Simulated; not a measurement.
# Response to strain in SiC

Consider SiC in the zinc blende structure (space group F-43m, No. 216; a = 4.329 Å). Axes: x, y, z lie along the cube axes.

Strains are applied to the cell and any free atomic positions relax; under biaxial strain the out-of-plane vector relaxes too.

Computed with plane-wave PAW DFT at the LDA level (unnamed code 420 eV), no spin-orbit coupling.

| change | electron mass | gap character | out-of-plane strain |
|---|---|---|---|
| base | 0.68 mₑ along k, 0.23 mₑ across (at X) | – | – |
| biaxial strain −2.50 %, plane normal [001], relaxed out of plane | – | indirect, Γ → X | +1.71 % |
| biaxial strain −2.00 %, plane normal [001], relaxed out of plane | – | indirect, Γ → X | +1.38 % |
| biaxial strain −1.00 %, plane normal [001], relaxed out of plane | 0.66 mₑ along k, 0.23 mₑ across (at X) | indirect, Γ → X | +0.70 % |
| biaxial strain −0.50 %, plane normal [001], relaxed out of plane | 0.67 mₑ along k, 0.23 mₑ across (at X) | indirect, Γ → X | +0.35 % |
| biaxial strain +0.50 %, plane normal [001], relaxed out of plane | 0.67 mₑ along k, 0.23 mₑ across (at X) | indirect, Γ → M | -0.36 % |
| biaxial strain +1.00 %, plane normal [001], relaxed out of plane | 0.66 mₑ along k, 0.23 mₑ across (at X) | indirect, Γ → M | -0.72 % |
| biaxial strain +2.00 %, plane normal [001], relaxed out of plane | 0.64 mₑ along k, 0.24 mₑ across (at X) | indirect, Γ → M | -1.45 % |
| biaxial strain +2.50 %, plane normal [001], relaxed out of plane | 0.64 mₑ along k, 0.24 mₑ across (at X) | indirect, Γ → M | ? |
| biaxial strain +3.00 %, plane normal [001], relaxed out of plane | 0.63 mₑ along k, 0.24 mₑ across (at X) | indirect, Γ → M | -2.21 % |

Task: Complete the table.

Result: 
- biaxial strain +2.50 %, plane normal [001], relaxed out of plane, out-of-plane strain: -1.83 %

Effective masses come from finite differences of ±0.01 Å⁻¹. Along k means along the line from Γ to the band edge. Whether these cells are dynamically stable was not tested. In the gap column, k-point labels follow each cell's own Brillouin zone: in the strained cells, M is the cubic X point along [001], and X stands for the cubic X points in the plane. The mass column uses the cubic label X for both.
